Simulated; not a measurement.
Start of a relaxation of ZnSe/HgS zinc blende (001) superlattice Hg6Zn6S5Se7 on ZnSe, with like interfaces (HgS held in this type, which need not be the stable form):

```yaml
crystal:
  lattice:
    - [4.05397, 0.00000, 0.00000]
    - [0.00000, 4.05397, 0.00000]
    - [0.00000, 0.00000, 35.65350]
  atoms:
    - { symbol: Zn, position: [0.00000, 0.00000, 0.04019] }
    - { symbol: Se, position: [0.50000, 0.00000, 0.08039] }
    - { symbol: Zn, position: [0.50000, 0.50000, 0.12058] }
    - { symbol: Se, position: [0.00000, 0.50000, 0.16077] }
    - { symbol: Zn, position: [0.00000, 0.00000, 0.20097] }
    - { symbol: Se, position: [0.50000, 0.00000, 0.24116] }
    - { symbol: Zn, position: [0.50000, 0.50000, 0.28135] }
    - { symbol: Se, position: [0.00000, 0.50000, 0.32155] }
    - { symbol: Zn, position: [0.00000, 0.00000, 0.36174] }
    - { symbol: Se, position: [0.50000, 0.00000, 0.40194] }
    - { symbol: Zn, position: [0.50000, 0.50000, 0.44213] }
    - { symbol: Se, position: [0.00000, 0.50000, 0.48232] }
    - { symbol: Hg, position: [0.00000, 0.00000, 0.52412] }
    - { symbol: S, position: [0.50000, 0.00000, 0.56753] }
    - { symbol: Hg, position: [0.50000, 0.50000, 0.61094] }
    - { symbol: S, position: [0.00000, 0.50000, 0.65435] }
    - { symbol: Hg, position: [0.00000, 0.00000, 0.69775] }
    - { symbol: S, position: [0.50000, 0.00000, 0.74116] }
    - { symbol: Hg, position: [0.50000, 0.50000, 0.78457] }
    - { symbol: S, position: [0.00000, 0.50000, 0.82798] }
    - { symbol: Hg, position: [0.00000, 0.00000, 0.87138] }
    - { symbol: S, position: [0.50000, 0.00000, 0.91479] }
    - { symbol: Hg, position: [0.50000, 0.50000, 0.95820] }
    - { symbol: Se, position: [0.00000, 0.50000, 0.00000] }
```

Level of theory: PBE (plane waves to 420 eV, PAW). Spin–orbit coupling is left out. Its k-point mesh 8×8×1, Fermi–Dirac width 0.01 eV.

Held fixed: cell quantities a, b, angles; free forces relaxed under 0.02 eV/Å.

Question: What does it relax into, and how much energy is released?

Answer: The energy falls by 0.399 eV, and the end has space group P-4m2, which the start had and the run cannot lower.

```yaml
crystal:
  lattice:
    - [4.05397, 0.00000, 0.00000]
    - [0.00000, 4.05397, 0.00000]
    - [0.00000, 0.00000, 36.58074]
  atoms:
    - { symbol: Zn, position: [0.00000, 0.00000, 0.04514] }
    - { symbol: Se, position: [0.50000, 0.00000, 0.08443] }
    - { symbol: Zn, position: [0.50000, 0.50000, 0.12362] }
    - { symbol: Se, position: [0.00000, 0.50000, 0.16280] }
    - { symbol: Zn, position: [0.00000, 0.00000, 0.20198] }
    - { symbol: Se, position: [0.50000, 0.00000, 0.24116] }
    - { symbol: Zn, position: [0.50000, 0.50000, 0.28034] }
    - { symbol: Se, position: [0.00000, 0.50000, 0.31952] }
    - { symbol: Zn, position: [0.00000, 0.00000, 0.35871] }
    - { symbol: Se, position: [0.50000, 0.00000, 0.39790] }
    - { symbol: Zn, position: [0.50000, 0.50000, 0.43718] }
    - { symbol: Se, position: [0.00000, 0.50000, 0.47590] }
    - { symbol: Hg, position: [0.00000, 0.00000, 0.52379] }
    - { symbol: S, position: [0.50000, 0.00000, 0.56722] }
    - { symbol: Hg, position: [0.50000, 0.50000, 0.61078] }
    - { symbol: S, position: [0.00000, 0.50000, 0.65421] }
    - { symbol: Hg, position: [0.00000, 0.00000, 0.69770] }
    - { symbol: S, position: [0.50000, 0.00000, 0.74116] }
    - { symbol: Hg, position: [0.50000, 0.50000, 0.78462] }
    - { symbol: S, position: [0.00000, 0.50000, 0.82811] }
    - { symbol: Hg, position: [0.00000, 0.00000, 0.87154] }
    - { symbol: S, position: [0.50000, 0.00000, 0.91510] }
    - { symbol: Hg, position: [0.50000, 0.50000, 0.95853] }
    - { symbol: Se, position: [0.00000, 0.50000, 0.00642] }
```
